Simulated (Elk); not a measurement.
Input and output of a self-consistent single point for Mg3Sb2 (P-3m1, 5 atoms in the cell) (Elk).

Method: PBE, spin-orbit coupling in second variation, all-electron FP-LAPW, Elk's shipped species files, default APW+lo basis (Elk).

```yaml
crystal:
  lattice:
    - [4.50256, 0.00000, 0.00000]
    - [-2.25128, 3.89933, 0.00000]
    - [0.00000, 0.00000, 7.13391]
  atoms:
    - { symbol: Mg, position: [0.00000, 0.00000, 0.00000] }
    - { symbol: Mg, position: [0.33333, 0.66667, 0.36662] }
    - { symbol: Mg, position: [0.66667, 0.33333, 0.63338] }
    - { symbol: Sb, position: [0.33333, 0.66667, 0.77187] }
    - { symbol: Sb, position: [0.66667, 0.33333, 0.22813] }
```

Reference input (self-consistent single point, DFT, PBE, all-electron FP-LAPW, Elk's shipped species files, default APW+lo basis): xctype = 20; rgkmax = 7; stype = 3; swidth = 0.00183747 Ha; ngridk = 7 7 4. This run's input differs from it in these lines:

```diff
@@ -6,4 +6,13 @@
 
+spinorb
+  .true.
+
 rgkmax
   7.0
+
+lmaxi
+  3
+
+nempty
+  10
```

Log, with long lists cut:

```
│ Self-consistent loop started │
│ Loop number : 1 │
 total energy                :     -13582.4974273
 total moment                :  -0.5299789376E-18  0.7839956471E-18  0.3309345601E-18
│ Loop number : 2 │
 total energy                :     -13582.3044242
 total moment                :   0.3151357654E-18  0.2289855012E-17  0.3278550385E-18
RMS change in Kohn-Sham potential (target) :   0.4084956784     (  0.1000000000E-05)
Absolute change in total energy (target)   :   0.1930030974     (  0.1000000000E-03)
│ Loop number : 3 │
 total energy                :     -13576.7041460
   [... lines left out ...]
 total energy                :     -13568.6393117
 total moment                :   0.1629230083E-15  0.2855290912E-15  0.3878965605E-18
RMS change in Kohn-Sham potential (target) :   0.2217381007E-06 (  0.1000000000E-05)
Absolute change in total energy (target)   :   0.2295641934E-03 (  0.1000000000E-03)
│ Loop number : 15 │
 total energy                :     -13568.6392931
 total moment                :   0.1629682242E-15  0.2856966242E-15  0.3647453785E-18
RMS change in Kohn-Sham potential (target) :   0.5371786259E-07 (  0.1000000000E-05)
Absolute change in total energy (target)   :   0.7600112440E-04 (  0.1000000000E-03)
Convergence targets achieved

│ Loop number : 16 │

Energies :
 Fermi                       :     0.182788735902
 xc effective B-field        :    -0.138575333823E-09
 external B-field            :      0.00000000000
 total energy                :     -13568.6392908
 (external B-field energy excluded from total)

Density of states at Fermi energy :    6.616198154
 (states/Hartree/unit cell)

Estimated indirect band gap :   0.7981477562E-02
 from k-point      2 to k-point      1
Estimated direct band gap   :   0.1206291769E-01
 at k-point      1

Charges :
 core                        :    78.00000000
 valence                     :    60.00000000
 interstitial                :    8.191926085
 muffin-tins (core leakage)
  species :    1 (Mg)
   atom    1                 :    10.39779294     (  0.2220446049E-15)
   [... lines left out ...]
  species :    2 (Sb)
   atom    1                 :  -0.9444288742E-21  0.1022505452E-19  0.7213298331E-20
   atom    2                 :  -0.9444288742E-21  0.1022505452E-19  0.7213298331E-20
 total in muffin-tins        :   0.3991487029E-20  0.4892041083E-19  0.4326954291E-19
 total moment                :   0.1629604736E-15  0.2857203202E-15  0.4148492845E-18

│ Self-consistent loop stopped │
```

The run converged in 16 iterations. The count includes the last loop, which Elk runs after its targets are met. 

The starting cell comes from a database of computed structures (which also holds hypothetical and non-ambient phases and stackings), without a prior relaxation at this level. Its lattice was rescaled by a random factor within 2.5 % of one. Values depend on the basis (sphere radii, cutoffs, local orbitals), which need not be converged. The run gives no clean gap (levels at the Fermi energy touch, overlap or are partly filled at this smearing), which alone does not show that the compound is a metal. The log's line on a gap gives a spacing of levels on this mesh, which the program prints for metals too.

These are the values that this program gave, and no reference: the basis lacks p1/2 orbitals, which heavy p elements need under spin-orbit coupling.

Cost on one core of a shared machine: roughly 2 min.
